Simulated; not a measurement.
System: LaOF (P4/nmm, No. 129, 6 atoms in the cell; start mp-7100). Method: PBE (PAW).

Run with plane-wave cutoff 520 eV, scalar-relativistic PAW data made under PBE.

Cell (relaxed at this level):

LaFO is modelled in the tetragonal space group P4/nmm, origin choice 1 (No. 129), Pearson symbol tP6. Conventional cell: a = b = 4.0951 Å, c = 5.8637 Å, α = β = γ = 90.00°. La on 2c sees 4 O at 2.402 Å and 4 F at 2.646 Å. O on 2b has 4 La at 2.402 Å (tetrahedral). F on 2a sees 4 La at 2.646 Å (tetrahedral). (Neighbours: up to the widest gap in distance over summed covalent radii, below 1.35, at either atom; cation-cation and far metal-metal contacts left out.)

Q: Estimate the Voigt–Reuss–Hill bulk modulus, polycrystal shear modulus (Hill average), Young modulus and Poisson ratio that the calculation returns.

A: 
* **Voigt–Reuss–Hill bulk modulus**: 104 GPa
* **polycrystal shear modulus (Hill average)**: 46.3 GPa
* **Young modulus**: 121 GPa
* **Poisson ratio**: 0.306

Note: the relaxation could not lower the start's symmetry, so the cell can be a saddle point above a distorted one.

Elastic constants are with the ions relaxed.

Spin–orbit coupling is not included.

Computed values are for the static lattice.

Computing time: roughly 30 core-minutes.

A start named mp-… is a Materials Project structure, which need not be a measured phase.
